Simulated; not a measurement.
**LiF: response to strain**

Take LiF in the rock salt structure (space group Fm-3m, No. 225; a = 4.0680 Å) as the base. Axes: x, y, z lie along the cube axes.

Strains are applied to the cell and any free atomic positions relax; under biaxial strain the out-of-plane vector relaxes too.

Computed with PBE, no SOC.

Notes on the quantities. energy relative to the base: free energy F.

```csv
variant,volume per atom,energy relative to the base,electron mass
base,8.42 Å³,0 meV/atom,0.86 mₑ (at Γ)
"biaxial strain −2.08 %, plane normal [111], relaxed out of plane",8.13 Å³,+4.0 meV/atom,0.88 mₑ (at Γ)
"biaxial strain −1.25 %, plane normal [111], relaxed out of plane",8.24 Å³,+1.4 meV/atom,0.88 mₑ (at Γ)
"biaxial strain −0.83 %, plane normal [111], relaxed out of plane",8.30 Å³,+0.6 meV/atom,0.87 mₑ (at Γ)
"biaxial strain −0.42 %, plane normal [111], relaxed out of plane",8.36 Å³,+0.2 meV/atom,0.87 mₑ (at Γ)
"biaxial strain +0.83 %, plane normal [111], relaxed out of plane",8.53 Å³,+0.6 meV/atom,0.86 mₑ (at Γ)
"biaxial strain +1.25 %, plane normal [111], relaxed out of plane",8.59 Å³,+1.3 meV/atom,0.85 mₑ (at Γ)
"biaxial strain +1.67 %, plane normal [111], relaxed out of plane",8.64 Å³,+2.3 meV/atom,0.85 mₑ (at Γ)
"biaxial strain +2.08 %, plane normal [111], relaxed out of plane",8.70 Å³,+3.6 meV/atom,0.85 mₑ (at Γ)
"biaxial strain +2.50 %, plane normal [111], relaxed out of plane",8.76 Å³,+5.1 meV/atom,0.84 mₑ (at Γ)
```

The levels and masses belong to the bands next to the band gap. Masses are band curvatures over ±0.01 Å⁻¹ around the edge. Whether these cells are dynamically stable was not tested.
